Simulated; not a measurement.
Take MgS in the rock salt structure (space group Fm-3m, No. 225) as the base.

```
MgS
1.0
    0.00000     2.61481     2.61481
    2.61481     0.00000     2.61481
    2.61481     2.61481     0.00000
S Mg
1 1
Cartesian
  0.00000   0.00000   0.00000
  2.61481   2.61481   2.61481
```

Cartesian axes are those of the cell as printed.

Method: PBE (PAW; 420 eV plane waves; no SOC), earlier PAW set.

One thing is altered: a pure shear with ε_xz = ε_zx = 0.0049, atoms relaxed at fixed cell.

Problem. Predict the stress tensor and what it implies for the stiffness.

Solution. Stress of the strained cell less that of the base (GPa, compression positive):
```
   0.00    0.00   -0.53
   0.00    0.00    0.00
  -0.53    0.00    0.00
```

Then −Δσ/γ with γ = 2ε = 0.0098 gives relaxed-ion elastic constants: C55 ≈ 54 GPa.

No phonon test of stability was made.
